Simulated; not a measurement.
Zinc-blende ZnO (metastable phase), treated with r²SCAN0 (plane waves, PAW).

Settings: plane-wave cutoff 520 eV, 8×8×8 k mesh, Fermi–Dirac smearing 0.01 eV, scalar-relativistic PAW data made under PBE.

The direct gap at Γ against volume; x = 100 ln(V/11.621 Å³). One gap is withheld.

```json
[
 {"V (Å³/atom)": "11.040", "x": "-5.13", "gap (eV)": "?"},
 {"V (Å³/atom)": "11.330", "x": "-2.54", "gap (eV)": "3.502"},
 {"V (Å³/atom)": "11.621", "x": "0.00", "gap (eV)": "3.442"},
 {"V (Å³/atom)": "11.821", "x": "1.71", "gap (eV)": "3.402"},
 {"V (Å³/atom)": "12.202", "x": "4.88", "gap (eV)": "3.325"}
]
```

**Question.** Fit a straight line to the rows shown, give the volume deformation potential and predict the withheld gap.

**Answer.** Means of the 4 rows: x̄ = 1.012, ȳ = 3.4177 eV. Σ(x − x̄)(y − ȳ) = -0.6935 and Σ(x − x̄)² = 29.089, so the slope is -0.0238 eV per unit of x, and dE_g/d ln V = -2.4 eV. At x = -5.13: 3.4177 + (-0.0238) × (-5.13 − (1.012)) = 3.564 eV. The run gives 3.561 eV, 0.003 eV below the line.

Measured, for comparison: band gap 3.27 eV (temperature not stated, no zero-point or thermal correction, thin film (phase not grown in bulk); the source names no primary; as tabulated in Aras and Kılıç (2014), arXiv:1312.4272).

Note: each row is a single point on the ideal zinc-blende cell, which has no free parameter but its volume.

The program is a code for electronic structure.
